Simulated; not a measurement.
# AlN under a change: x(Ga) = 0.667, 12 atoms, R3

The reference is AlN in the wurtzite structure (space group P6_3mc, No. 186; a = 3.114 Å, c = 4.984 Å).

The other end (x = 1) is GaN in the wurtzite structure (space group P6_3mc, No. 186): 11.37 Å³/atom, gap 1.88 eV.

It is then changed as follows: a fraction x = 0.667 of the Al sites is given to Ga, ordered in a cell of 12 atoms (starting symmetry R3) and fully relaxed.

Level of theory: plane-wave PAW DFT at the PBEsol level (unnamed code 420 eV), scalar-relativistic without spin-orbit coupling. k-mesh 7×7×7 (Γ-centred); smearing 0.05 eV (Fermi–Dirac), for the changed cell.

- Volume per atom = 11.07 Å³ (base 10.46 Å³)
- Shortest interatomic distance = 3.589 bohr (base 3.574 bohr)
- Band gap = 2.55 eV (base 4.09 eV)
- Gap character (in this cell's own zone, which can be folded) = direct at Γ (base direct at Γ)
- Valence-band top at Γ (three highest levels, from the VBM) = 0.00, 0.00, -0.05 eV (base 0.00, -0.22, -0.22 eV)
- Mixing energy = +5 meV/atom
- Bowing parameter b of this ordering, from Eg = [1−x] Eg[0] + x Eg[1] − b x [1−x] = 0.3 eV
- Mean first-shell distances = Al–N 1.901 Å (shortest bond in the end compound 1.892 Å), Ga–N 1.946 Å (shortest bond in the end compound 1.946 Å)

Final structure:

```
CELL_PARAMETERS angstrom
      2.73484     1.57896     5.12767
     -2.73484     1.57896     5.12767
      0.00000    -3.15792     5.12767
ATOMIC_POSITIONS crystal
  Ga 0.33281 0.33281 0.33281
  Al 0.99970 0.99970 0.99970
  Al 0.66526 0.66526 0.66526
  Ga 0.50093 0.83386 0.16454
  Ga 0.16454 0.50093 0.83386
  Ga 0.83386 0.16454 0.50093
  N  0.12348 0.12348 0.12348
  N  0.78876 0.78876 0.78876
  N  0.45920 0.45920 0.45920
  N  0.63467 0.95365 0.29272
  N  0.29272 0.63467 0.95365
  N  0.95365 0.29272 0.63467
```

These are small ordered cells, not random alloys; other orderings at the same x differ. Whether these cells are dynamically stable was not tested. k-point labels follow each cell's own Brillouin zone.
